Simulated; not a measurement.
Subject: the energy of configuration A over configuration B. The value is E(A) − E(B).

Cell A: a slab of Si (diamond, Fd-3m) cut along (111), 38 atoms, hexagonal cell of 6.70 Å (38.9 Å²), symmetry C2/m within 0.02 Å, 19.1 Å thick under 17 Å of vacuum, in-plane vectors held at the crystal's; planes from bottom to top: Si | Si3 | Si2 | Ga | Si2 | Si4 | Si3 × 4 | Si4 | Si2 | Ga | Si2 | Si3 | Si; added, foreign or displaced atoms, above the top plane and below the bottom plane and within the planes: two times Ga in a Si site, bound to 4 Si at 2.30–2.44 Å and lying beneath a Si adatom, which is itself also bound to the surface Si around it; spin state with PBE: run without spin, k-point mesh 4×4×1.
```
CELL_PARAMETERS angstrom
      6.69899     0.00000     0.00000
      3.34950     5.80150     0.00000
      0.00000     0.00000    35.80197
ATOMIC_POSITIONS crystal
  Si 0.07261 0.00403 0.26833
  Ga 0.38529 0.00403 0.30321
  Si 0.38490 0.00403 0.36733
  Si 0.72994 0.00403 0.37817
  Si 0.72487 0.00403 0.44432
  Si 0.05406 0.00403 0.46692
  Si 0.05011 0.00403 0.53308
  Si 0.37930 0.00403 0.55568
  Si 0.37423 0.00403 0.62183
  Si 0.71926 0.00403 0.63267
  Ga 0.71888 0.00403 0.69679
  Si 0.03156 0.00403 0.73167
  Si 0.38547 0.31652 0.26836
  Si 0.71865 0.33759 0.28390
  Si 0.71857 0.33783 0.35261
  Si 0.04040 0.34889 0.37874
  Si 0.04610 0.34341 0.44517
  Si 0.38727 0.33186 0.46691
  Si 0.38907 0.33186 0.53309
  Si 0.71868 0.34341 0.55483
  Si 0.71890 0.34889 0.62126
  Si 0.05179 0.33783 0.64739
  Si 0.05195 0.33759 0.71610
  Si 0.40621 0.31652 0.73164
  Si 0.69796 0.69154 0.26836
  Si 0.05222 0.67046 0.28390
  Si 0.05237 0.67023 0.35261
  Si 0.38526 0.65917 0.37874
  Si 0.38548 0.66464 0.44517
  Si 0.71510 0.67620 0.46691
  Si 0.71690 0.67620 0.53309
  Si 0.05807 0.66464 0.55483
  Si 0.06376 0.65917 0.62126
  Si 0.38559 0.67023 0.64739
  Si 0.38551 0.67046 0.71610
  Si 0.71869 0.69154 0.73164
  Si 0.71892 0.00403 0.76700
  Si 0.38525 0.00403 0.23300
```

Cell B: a slab of Si (diamond, Fd-3m) cut along (111), 38 atoms, hexagonal cell of 6.70 Å (38.9 Å²), symmetry C2/m within 0.02 Å, 19.6 Å thick under 16 Å of vacuum, in-plane vectors held at the crystal's; planes from bottom to top: Ga | Si3 | Si2 | Si | Si3 × 8 | Si | Si2 | Si3 | Ga; added, foreign or displaced atoms, above the top plane and below the bottom plane: two times Ga bound to 4 Si at 2.57–2.62 Å; spin state with PBE: run without spin, k-point mesh 4×4×1.
```
GaSi18
1.0
    6.69899     0.00000     0.00000
    3.34950     5.80150     0.00000
    0.00000     0.00000    35.39912
Si Ga
36 2
Direct
  0.07265   0.00403   0.26554
  0.38522   0.00403   0.29738
  0.38515   0.00403   0.36210
  0.72715   0.00403   0.37698
  0.72267   0.00403   0.44385
  0.05326   0.00403   0.46654
  0.05090   0.00403   0.53346
  0.38149   0.00403   0.55615
  0.37702   0.00403   0.62302
  0.71901   0.00403   0.63790
  0.71894   0.00403   0.70262
  0.03151   0.00403   0.73446
  0.38540   0.31655   0.26554
  0.71864   0.33752   0.28365
  0.71869   0.33765   0.35211
  0.04353   0.34588   0.37734
  0.04822   0.34125   0.44440
  0.38660   0.33388   0.46654
  0.38771   0.33388   0.53346
  0.71873   0.34125   0.55560
  0.71879   0.34588   0.62266
  0.05185   0.33765   0.64789
  0.05203   0.33752   0.71635
  0.40624   0.31655   0.73446
  0.69793   0.69150   0.26554
  0.05214   0.67054   0.28365
  0.05231   0.67041   0.35211
  0.38538   0.66218   0.37734
  0.38544   0.66680   0.44440
  0.71645   0.67417   0.46654
  0.71757   0.67417   0.53346
  0.05595   0.66680   0.55560
  0.06064   0.66218   0.62266
  0.38547   0.67041   0.64789
  0.38552   0.67054   0.71635
  0.71877   0.69150   0.73446
  0.71888   0.00403   0.77661
  0.38528   0.00403   0.22339
```

Computed with an electronic-structure code (plane waves, PAW), its PAW set soft_1, cutoff 420 eV, 500 eV for r2SCAN. The structures are at rest with PBE, within the held lattices; other levels are single points on them. HSE06 runs on coarser k-point meshes, mended by the PBE difference between the two meshes. Neutral cells; Fermi-Dirac smearing of at most 0.05 eV in the solids, energies taken to zero width. The lattices are those relaxed with PBE, so at other levels the solids can be strained, which adds to the spread. Larger cells are relaxed from a start prepared with the learned potential CHGNet, on a coarser mesh till forces fall under 0.03 eV/Å, which some starts already meet. A dispersion term (D3(BJ), or D4 for r2SCAN) was computed beside these levels and is taken off wherever the name lacks it. Space groups of crystals are read within 0.01 Å. Nuclei at rest; no vibrational terms. Cells are local rest points, mostly with their start's symmetry. Values are for these cell sizes. Cell A has symmetry C2/m within 0.02 Å and got no random move, so less symmetric positions, which may lie lower, weren't tried. Cell B has symmetry C2/m within 0.02 Å and got no random move, so less symmetric positions, which may lie lower, weren't tried.

### Question
Estimate the value that HSE06 returns for this input.

### Answer
2.01 eV for A less B, so B lies lower.

### Question
What do the other levels give, and how wide is the spread?

### Answer
```
Method  value (eV)  less HSE06
------  ----------  ----------
PBE           1.85       -0.16
r2SCAN        1.73       -0.28
```

The levels shown span 0.28 eV, from r2SCAN (1.73) to HSE06 (2.01).

The program is a quantum-chemistry and plane-wave code.
